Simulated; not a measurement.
Start from PbF2 in the fluorite structure (space group Fm-3m, No. 225; a = 5.899 Å). Axes: x, y, z lie along the cube axes.

Level of theory: plane-wave PAW DFT at the PBEsol level (unnamed code 420 eV), no spin-orbit coupling.

Before the change:

| Item | Value |
|---|---|
| Shortest interatomic distance | 2.554 Å |
| Band gap | 4.31 eV |
| Pressure | -0.01 GPa |

Modification: tensor shear ε_xy = +1.14 % (engineering shear γ = 0.0228); the atoms relax in the strained cell.

Question: Estimate the effect on the energy relative to the base.

Answer: The energy goes up by 0.6 meV/atom.

Question: What happens to the shortest interatomic distance?

Answer: The shortest interatomic distance drops by 0.011 Å (2.554 Å → 2.543 Å).

Question: What happens to the band gap?

Answer: The band gap is nearly the same (4.31 eV against 4.30 eV).

Question: Estimate the effect on the pressure.

Answer: The pressure (mean of the normal stresses, compression positive) is nearly the same (-0.01 GPa against 0.00 GPa).

Spin-orbit coupling, missing from the scalar runs, can matter with Pb. No phonon test of stability was made.
